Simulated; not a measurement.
Li on the (0001) surface of 4H silicon carbide (H on every top atom; a constructed slab, bottom: 1 H on 1 bottom sites), one in a cell of 33 Å², energies for each. Energies are against an atom of bcc Li, without zero-point or thermal terms; each row is named by its start.

Calculation: PBE (plane waves to 420 eV, PAW).

Slab: 41 atoms, 10.8 Å thick at the start with caps and adatoms under the adsorbate (thin: gaps and levels are the slab's own); k 4x4x1, smearing 0.01 eV, dipole-corrected; 20 atoms held, the rest relaxed; each run with such symmetry as its start has; spin-polarised, no spin-orbit, no U, no dispersion correction.

A negative adsorption energy means that the adsorbate is more stable on the surface than in its reference. Heights count from the host atoms within 0.3 Å of the top one. Moments of ungapped slabs depend on the mesh.

```json
[
 {"starting site": "top H", "E_ads (eV)": "1.47", "height (Å)": "1.87", "nearest host atom (Å)": "H 1.89", "bonded to": "H", "change of the vacuum step (eV)": "-0.67", "lateral drift (Å)": "0.0", "moment (μB)": "0.2"},
 {"starting site": "hollow H-H-H over C at depth 2.1 Å", "E_ads (eV)": "1.20", "height (Å)": "0.77", "nearest host atom (Å)": "H 1.92", "bonded to": "3 H + 3 Si", "change of the vacuum step (eV)": "-0.89", "lateral drift (Å)": "0.0", "moment (μB)": "0.6"},
 {"starting site": "hollow H-H-H over C at depth 7.2 Å", "E_ads (eV)": "1.24", "height (Å)": "0.93", "nearest host atom (Å)": "H 1.95", "bonded to": "3 H", "change of the vacuum step (eV)": "-0.76", "lateral drift (Å)": "0.0", "moment (μB)": "0.5"},
 {"starting site": "bridge H-H (span 3.1 Å)", "E_ads (eV)": "1.20", "height (Å)": "0.77", "nearest host atom (Å)": "H 1.92", "bonded to": "3 H + 3 Si", "change of the vacuum step (eV)": "-0.90", "lateral drift (Å)": "0.9", "moment (μB)": "0.6"}
]
```
